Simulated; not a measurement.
# AlP: alloy series

The reference is AlP in the zinc blende structure (space group F-43m, No. 216; a = 5.4786 Å).

The other end (x = 1) is BP in the zinc blende structure (space group F-43m, No. 216): 11.67 Å³/atom, gap 1.41 eV.

B replaces a fraction x of Al; each row is one arrangement (x, atoms in the cell, starting space group or random), fully relaxed.

Calculations: Kohn–Sham DFT with the r2SCAN functional, run with PAW and 500 eV plane waves, scalar-relativistic without spin-orbit coupling.

Notes on the quantities. gap character: in this cell's own zone, which can be folded; bowing parameter b of this ordering: Eg = [1−x] Eg[0] + x Eg[1] − b x [1−x].

| change | shortest interatomic distance | gap character | bowing parameter b of this ordering |
|---|---|---|---|
| base | 2.372 Å | – | – |
| x(B) = 0.25, 8 atoms, Amm2 | 2.053 Å | direct at Γ | 2.8 eV |
| x(B) = 0.333, 6 atoms, P3m1 | 1.973 Å | indirect, Γ → M | 1.8 eV |
| x(B) = 0.5, 8 atoms, I-42d | 2.014 Å | direct at Γ | 2.1 eV |
| x(B) = 0.5, 4 atoms, R3m | 1.973 Å | indirect, Γ → k = (0.091, -0.455, -0.455) in the run's primitive reciprocal basis | 3.1 eV |
| x(B) = 0.5, 8 atoms, Pmn2_1 | 1.988 Å | direct at Γ | 3.5 eV |
| x(B) = 0.667, 6 atoms, I-4m2 | 2.018 Å | indirect, Γ → M | 3.2 eV |
| x(B) = 0.75, 8 atoms, P-43m | 2.035 Å | indirect, Γ → a point along ⟨100⟩, about 0.2 Å⁻¹ from Γ | 1.8 eV |

These are small ordered cells, not random alloys; other orderings at the same x differ. Stability against distortions was not tested. Labels are those of the standard path for the cell's own space group.
